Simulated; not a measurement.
**In2HgTe4: band gap against strain**

In2HgTe4 (I-4, 34.406 Å³/atom and stress up to 0.01 GPa in the relaxed cell, c along z) under an equal strain ε along all three axes. PBEsol in a plane-wave DFT program (PAW, default set), 420 eV, 8×8×8 Γ-centred mesh, Fermi-Dirac smearing 0.05 eV; ions are relaxed, or left where forces stay under 0.02 eV/Å, within the symmetry of each cell. Gaps are the smallest over the k-mesh and a band path, without spin-orbit coupling; in all rows the valence edge lies at Γ and the conduction edge at Γ.

Here s stands for strain and Eg for gap.

| strain (%) | gap (eV) |
|---|---|
| -3.00 | ? |
| -2.25 | 0.478 |
| -1.50 | 0.485 |
| -0.75 | 0.490 |
| 0.00 | 0.497 |

The 4 complete rows are fitted with a straight line, Eg against s. Means: s -1.1250, Eg 0.4875. About the means, the sum of products is 0.023250 and the sum of squares of s is 2.8125; the slope is their ratio. Least squares gives Eg = 0.4968 + 0.00827·s. Residuals (row less fit): -0.0002, 0.0006, -0.0006, 0.0002; standard error 0.0006 (degrees of freedom: 2). Over these rows the gap moves by 0.83 ± 0.04 eV per unit strain, or 0.3 eV per unit of ln V.

What does the fit predict for Eg at s = -3.00, and how far is the calculated value from it?

Eg = 0.4968 + 0.00827 × (-3.00) = 0.4720 eV. The calculation gives 0.469 eV, 0.0030 eV below the prediction (10.7 % of the range of Eg in the table). The row lies outside the fitted rows, so this is an extrapolation. From the scatter of the fitted rows alone, a prediction at this place has a standard error of 0.0010 eV, so the miss is 3.0 times that.

With Pb, Bi, Tl or Hg spin-orbit coupling changes such a gap by tenths of an eV. The start is a measured cell from the literature; how it stands against other phases or cation orders wasn't checked. Other structures, which can take over under pressure, weren't tried. Spin-orbit coupling is left out, which can shift this property for In2HgTe4. Rows are the converged runs of the series near zero and its far end; series whose fitted rows scatter by over a few per cent of the range, as at a crossing or softening among them, aren't shown in this form, nor equations of state whose B0' disagrees with the runs' pressures. Most that stay on the fit to the last digits aren't either.
